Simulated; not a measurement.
The parent structure is MgSe in the rock salt structure (space group Fm-3m, No. 225).

```
MgSe
1.0
    0.00000     2.69565     2.69565
    2.69565     0.00000     2.69565
    2.69565     2.69565     0.00000
Mg Se
1 1
Direct
  0.00000   0.00000   0.00000
  0.50000   0.50000   0.50000
```

Cartesian axes are those of the cell as printed.

All numbers come from LDA/PAW, without spin-orbit coupling.

Strains are applied to the cell and any free atomic positions relax.

One change was made to it. Results:

The energy goes up by 3.1 meV/atom; the electron mass becomes 0.47 mₑ along k, 0.23 mₑ across (at X) (base: 0.49 mₑ along k, 0.23 mₑ across (at X)).

Which change produced these results?
A) uniaxial strain ε_zz = +3.00 %
B) uniaxial strain ε_zz = +2.00 %
C) uniaxial strain ε_zz = −3.00 %

B, uniaxial strain ε_zz = +2.00 %. For comparison, the energy relative to the base in the other runs: uniaxial strain ε_zz = +3.00 % gives +6.6 meV/atom; uniaxial strain ε_zz = −3.00 % gives +8.4 meV/atom.

The levels and masses belong to the bands next to the band gap. Masses are band curvatures over ±0.01 Å⁻¹ around the edge. Along k means along the line from Γ to the band edge. Whether these cells are dynamically stable was not tested.
